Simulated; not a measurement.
Surface energy of the (30-31) surface of hcp Os in its 1x1 cell, outermost plane spacing 0.39 Å in the ideal cut, worked from total energies, which count from the potentials' own zero.

Method: r2SCAN, at the PBE geometry (plane waves to 500 eV, PAW).

Model: 28-atom slab, 10.6 Å thick at the start, 14x3x1 mesh, Fermi-Dirac 0.1 eV, dipole correction, single point; on the structure that PBE left under its start's symmetry; no spin, no spin-orbit, no U.

```csv
quantity,value
"slab, Os28",-319116.1167 eV
"bulk cell, Os2, on the slab's in-plane mesh",-22795.2486 eV
area of one face,36.510 Å²
```

### Question
What surface energy follows, as the mean over the slab's two faces?

### Answer
the slab holds N = 14 bulk cells, so E(slab) − N·E(bulk) = 17.363 eV. Divided by 2A = 73.02 Å² this is 237.8 meV/Å², and with 1 eV/Å² = 16.02 J/m², γ = 3.81 J/m².
